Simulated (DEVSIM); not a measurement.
Device: Ti/Ta2O5/SiO2/n-Si capacitor, at 300 K.

| layer (left to right) | material | thickness (nm) | Nd (cm⁻³) |
|---|---|---|---|
| 1 | Ta2O5 | 3.10 | - |
| 2 | SiO2 | 0.740 | - |
| 3 | Si | 5700 | 1e16 |

Metal gate on the left, work function 4.33 eV. Fixed charge at the semiconductor interface -1.7e10 cm⁻² (in units of +e); no interface traps.

Constants are typed, rounded textbook-type inputs, not results; the design itself was drawn at random and stands for no fabricated device. Values at 300 K.

```tsv
parameter	Ta2O5	SiO2	Si
gap (eV)	4.4	9	1.124
affinity (eV)	3.3	0.9	4.05
permittivity	24	3.9	11.7
Nc (cm⁻³)	-	-	2.86e19
Nv (cm⁻³)	-	-	3.1e19
```

Simulated with DEVSIM: 1D Poisson equation in equilibrium, Boltzmann statistics, complete ionisation; no quantum confinement or tunnelling. Metal contacts follow the ideal Schottky-Mott rule: no Fermi-level pinning, no interface dipoles.

The substrate doping was swept, all else fixed.

```
substrate doping (cm^-3)  flat-band voltage (V)  minimum of the low-frequency capacitance (μF/cm²)  threshold voltage (band bending 2φF) (V)
------------------------  ---------------------  -------------------------------------------------  ----------------------------------------
5e14                                       0.00                                             0.0102                                     -0.56
1e15                                       0.02                                             0.0136                                     -0.58
2e15                                       0.03                                             0.0184                                     -0.60
5e15                                       0.06                                             0.0282                                     -0.63
1e16                                       0.08                                             0.0390                                     -0.65
2e16                                       0.09                                                [?]                                       [?]
```

Question: Complete the blanks.

Answer: 
- 2e16, minimum of the low-frequency capacitance (μF/cm²): 0.0523
- 2e16, threshold voltage (band bending 2φF) (V): -0.68
